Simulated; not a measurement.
A set of related cells and their size of the site moment on metal.

Cell A: a sheet of composition ScC16 built on C (graphite, P6₃/mmc) (0001), with 9 atoms on that crystal's sites, 17 atoms, hexagonal cell of 4.93 Å (21.0 Å²), symmetry P6/mmm within 0.02 Å, 3.9 Å thick under 15 Å of vacuum, in-plane vectors held at the crystal's; planes from bottom to top: C8 | Sc | C8; foreign atoms: Sc bound to 12 C at 2.42 Å; spin state with PBE: no moments, k-point mesh 7×7×1.
```yaml
crystal:
  lattice:
    - [4.92992, 0.00000, 0.00000]
    - [-2.46496, 4.26944, 0.00000]
    - [0.00000, 0.00000, 19.21506]
  atoms:
    - { symbol: C, position: [0.16748, 0.33497, 0.39823] }
    - { symbol: C, position: [0.33497, 0.16748, 0.39823] }
    - { symbol: C, position: [0.16748, 0.83252, 0.39823] }
    - { symbol: C, position: [0.33333, 0.66667, 0.39995] }
    - { symbol: C, position: [0.66667, 0.33333, 0.39995] }
    - { symbol: C, position: [0.83252, 0.16748, 0.39823] }
    - { symbol: C, position: [0.66503, 0.83252, 0.39823] }
    - { symbol: C, position: [0.83252, 0.66503, 0.39823] }
    - { symbol: Sc, position: [0.00000, 0.00000, 0.50000] }
    - { symbol: C, position: [0.16748, 0.33497, 0.60177] }
    - { symbol: C, position: [0.33497, 0.16748, 0.60177] }
    - { symbol: C, position: [0.16748, 0.83252, 0.60177] }
    - { symbol: C, position: [0.33333, 0.66667, 0.60005] }
    - { symbol: C, position: [0.66667, 0.33333, 0.60005] }
    - { symbol: C, position: [0.83252, 0.16748, 0.60177] }
    - { symbol: C, position: [0.66503, 0.83252, 0.60177] }
    - { symbol: C, position: [0.83252, 0.66503, 0.60177] }
```

Cell B: a sheet of composition CrC16 built on C (graphite, P6₃/mmc) (0001), with 12 atoms on that crystal's sites, 17 atoms, hexagonal cell of 4.93 Å (21.0 Å²), symmetry P6/mmm within 0.02 Å, 3.4 Å thick under 16 Å of vacuum, in-plane vectors held at the crystal's; planes from bottom to top: C8 | Cr | C8; foreign atoms: Cr bound to 12 C at 2.23 Å; spin state with PBE: net moment 1.7 μB a cell, k-point mesh 7×7×1.
```yaml
crystal:
  lattice:
    - [4.92992, 0.00000, 0.00000]
    - [-2.46496, 4.26944, 0.00000]
    - [0.00000, 0.00000, 19.03125]
  atoms:
    - { symbol: C, position: [0.16755, 0.33510, 0.40978] }
    - { symbol: C, position: [0.33510, 0.16755, 0.40978] }
    - { symbol: C, position: [0.16755, 0.83245, 0.40978] }
    - { symbol: C, position: [0.33333, 0.66667, 0.41047] }
    - { symbol: C, position: [0.66667, 0.33333, 0.41047] }
    - { symbol: C, position: [0.83245, 0.16755, 0.40978] }
    - { symbol: C, position: [0.66490, 0.83245, 0.40978] }
    - { symbol: C, position: [0.83245, 0.66490, 0.40978] }
    - { symbol: Cr, position: [0.00000, 0.00000, 0.50000] }
    - { symbol: C, position: [0.16755, 0.33510, 0.59022] }
    - { symbol: C, position: [0.33510, 0.16755, 0.59022] }
    - { symbol: C, position: [0.16755, 0.83245, 0.59022] }
    - { symbol: C, position: [0.33333, 0.66667, 0.58953] }
    - { symbol: C, position: [0.66667, 0.33333, 0.58953] }
    - { symbol: C, position: [0.83245, 0.16755, 0.59022] }
    - { symbol: C, position: [0.66490, 0.83245, 0.59022] }
    - { symbol: C, position: [0.83245, 0.66490, 0.59022] }
```

Cell C: a sheet of composition MnC16 built on C (graphite, P6₃/mmc) (0001), with 12 atoms on that crystal's sites, 17 atoms, hexagonal cell of 4.93 Å (21.0 Å²), symmetry P6/mmm within 0.02 Å, 3.3 Å thick under 16 Å of vacuum, in-plane vectors held at the crystal's; planes from bottom to top: C8 | Mn | C8; foreign atoms: Mn bound to 12 C at 2.18 Å; spin state with PBE: net moment 0.5 μB a cell, k-point mesh 7×7×1.
```xyz
17
Lattice="4.9299 0.0000 0.0000 -2.4650 4.2694 0.0000 0.0000 0.0000 19.0313" Properties=species:S:1:pos:R:3 pbc="T T T"
C      0.0000     1.4302     7.8655
C      1.2386     0.7151     7.8655
C     -1.2264     3.5544     7.8655
C      0.0000     2.8463     7.8748
C      2.4650     1.4231     7.8748
C      3.6914     0.7151     7.8655
C      1.2264     3.5544     7.8655
C      2.4650     2.8393     7.8655
Mn     0.0000     0.0000     9.5156
C      0.0000     1.4302    11.1658
C      1.2386     0.7151    11.1658
C     -1.2264     3.5544    11.1658
C      0.0000     2.8463    11.1564
C      2.4650     1.4231    11.1564
C      3.6914     0.7151    11.1658
C      1.2264     3.5544    11.1658
C      2.4650     2.8393    11.1658
```

Cell D: a sheet of composition FeC16 built on C (graphite, P6₃/mmc) (0001), with 12 atoms on that crystal's sites, 17 atoms, hexagonal cell of 4.93 Å (21.0 Å²), symmetry P6/mmm within 0.02 Å, 3.3 Å thick under 16 Å of vacuum, in-plane vectors held at the crystal's; planes from bottom to top: C8 | Fe | C8; foreign atoms: Fe bound to 12 C at 2.18 Å; spin state with PBE: no moments, k-point mesh 7×7×1.
```yaml
crystal:
  lattice:
    - [4.92992, 0.00000, 0.00000]
    - [-2.46496, 4.26944, 0.00000]
    - [0.00000, 0.00000, 19.03125]
  atoms:
    - { symbol: C, position: [0.16732, 0.33464, 0.41314] }
    - { symbol: C, position: [0.33464, 0.16732, 0.41314] }
    - { symbol: C, position: [0.16732, 0.83268, 0.41314] }
    - { symbol: C, position: [0.33333, 0.66667, 0.41323] }
    - { symbol: C, position: [0.66667, 0.33333, 0.41323] }
    - { symbol: C, position: [0.83268, 0.16732, 0.41314] }
    - { symbol: C, position: [0.66536, 0.83268, 0.41314] }
    - { symbol: C, position: [0.83268, 0.66536, 0.41314] }
    - { symbol: Fe, position: [0.00000, 0.00000, 0.50000] }
    - { symbol: C, position: [0.16732, 0.33464, 0.58686] }
    - { symbol: C, position: [0.33464, 0.16732, 0.58686] }
    - { symbol: C, position: [0.16732, 0.83268, 0.58686] }
    - { symbol: C, position: [0.33333, 0.66667, 0.58677] }
    - { symbol: C, position: [0.66667, 0.33333, 0.58677] }
    - { symbol: C, position: [0.83268, 0.16732, 0.58686] }
    - { symbol: C, position: [0.66536, 0.83268, 0.58686] }
    - { symbol: C, position: [0.83268, 0.66536, 0.58686] }
```

Cell E: a sheet of composition CoC16 built on C (graphite, P6₃/mmc) (0001), with 12 atoms on that crystal's sites, 17 atoms, hexagonal cell of 4.93 Å (21.0 Å²), symmetry P6/mmm within 0.02 Å, 3.5 Å thick under 16 Å of vacuum, in-plane vectors held at the crystal's; planes from bottom to top: C8 | Co | C8; foreign atoms: Co bound to 12 C at 2.25 Å; spin state with PBE: net moment 1.2 μB a cell, k-point mesh 7×7×1.
```xyz
17
Lattice="4.9299 0.0000 0.0000 -2.4650 4.2694 0.0000 0.0000 0.0000 19.0313" Properties=species:S:1:pos:R:3 pbc="T T T"
C      0.0000     1.4287     7.7750
C      1.2373     0.7144     7.7750
C     -1.2277     3.5551     7.7750
C      0.0000     2.8463     7.7744
C      2.4650     1.4231     7.7744
C      3.6926     0.7144     7.7750
C      1.2277     3.5551     7.7750
C      2.4650     2.8407     7.7750
Co     0.0000     0.0000     9.5156
C      0.0000     1.4287    11.2562
C      1.2373     0.7144    11.2562
C     -1.2277     3.5551    11.2562
C      0.0000     2.8463    11.2568
C      2.4650     1.4231    11.2568
C      3.6926     0.7144    11.2562
C      1.2277     3.5551    11.2562
C      2.4650     2.8407    11.2562
```

Cell F: a sheet of composition NiC16 built on C (graphite, P6₃/mmc) (0001), with 12 atoms on that crystal's sites, 17 atoms, hexagonal cell of 4.93 Å (21.0 Å²), symmetry P6/mmm within 0.02 Å, 3.7 Å thick under 15 Å of vacuum, in-plane vectors held at the crystal's; planes from bottom to top: C8 | Ni | C8; foreign atoms: Ni bound to 12 C at 2.33 Å; spin state with PBE: net moment 0.2 μB a cell, k-point mesh 7×7×1.
```yaml
crystal:
  lattice:
    - [4.92992, 0.00000, 0.00000]
    - [-2.46496, 4.26944, 0.00000]
    - [0.00000, 0.00000, 19.03125]
  atoms:
    - { symbol: C, position: [0.16725, 0.33450, 0.40356] }
    - { symbol: C, position: [0.33450, 0.16725, 0.40356] }
    - { symbol: C, position: [0.16725, 0.83275, 0.40356] }
    - { symbol: C, position: [0.33333, 0.66667, 0.40337] }
    - { symbol: C, position: [0.66667, 0.33333, 0.40337] }
    - { symbol: C, position: [0.83275, 0.16725, 0.40356] }
    - { symbol: C, position: [0.66550, 0.83275, 0.40356] }
    - { symbol: C, position: [0.83275, 0.66550, 0.40356] }
    - { symbol: Ni, position: [0.00000, 0.00000, 0.50000] }
    - { symbol: C, position: [0.16725, 0.33450, 0.59644] }
    - { symbol: C, position: [0.33450, 0.16725, 0.59644] }
    - { symbol: C, position: [0.16725, 0.83275, 0.59644] }
    - { symbol: C, position: [0.33333, 0.66667, 0.59663] }
    - { symbol: C, position: [0.66667, 0.33333, 0.59663] }
    - { symbol: C, position: [0.83275, 0.16725, 0.59644] }
    - { symbol: C, position: [0.66550, 0.83275, 0.59644] }
    - { symbol: C, position: [0.83275, 0.66550, 0.59644] }
```

All numbers come from an electronic-structure code, plane waves with PAW, its PAW set soft_1, cutoff 420 eV, 500 eV for r2SCAN. The structures are at rest with PBE+D3(BJ), within the held lattices; other levels are single points on them. Neutral cells; Fermi-Dirac smearing of at most 0.05 eV in the solids, energies taken to zero width. The lattices are those relaxed with PBE+D3(BJ) or held as stated, so at other levels the solids can be strained, which adds to the spread. Cells are local rest points, mostly with their start's symmetry. Spin states are those reached from the starting moments, not proven ground states. A dispersion term ran beside these levels; it doesn't touch the electrons. Spin density integrated in a sphere around each atom; mean over the atoms, with the range where they differ.

Values (μB):

| cell | PBE | r2SCAN |
|---|---|---|
| A | 0.00 | 0.00 |
| B | 1.68 | 2.29 |
| C | 0.52 | 0.86 |
| D | 0.00 | 0.12 |
| E | 1.23 | 1.49 |
| F | 0.22 | 0.31 |

With PBE the value is lowest for A and D and highest for B. With r2SCAN the value is lowest for A and highest for B.
